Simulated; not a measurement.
```
InP
1.0
    0.03338     2.98649     2.91697
    2.98649     0.03338     2.91697
    3.01987     3.01987     0.00000
In P
1 1
Direct
  0.00184   0.00184   0.99816
  0.24816   0.24816   0.25184
```

Level of theory: r2SCAN with spin-orbit coupling, rigid bands (plane waves, PAW). Condition of this run: uniaxial stress along [110] of -2 GPa (compression positive) (the target of the relaxation). Geometry: cell and atoms relaxed with r2SCAN, then loaded as said.

Problem. Predict the hole conductivity mass (n e² τ/σ) at 300 K along the Cartesian axes x, y and z.

Solution. 0.53 (x), 0.53 (y), 0.43 (z) mₑ. Equal values along x and y don't mean isotropy in the xy plane: the conductivity tensor also has an xy term, and holes are heavier along the stress axis than across it in that plane.

Problem. What conductivity effective mass do dilute electrons have at 300 K?

Solution. 0.082 (x), 0.082 (y), 0.077 (z) mₑ.

Problem. And the band gap?

Solution. 0.88 eV at this level; semilocal functionals usually fall short of the measured gap.

Rigid bands, one relaxation time for all states, no polarons.
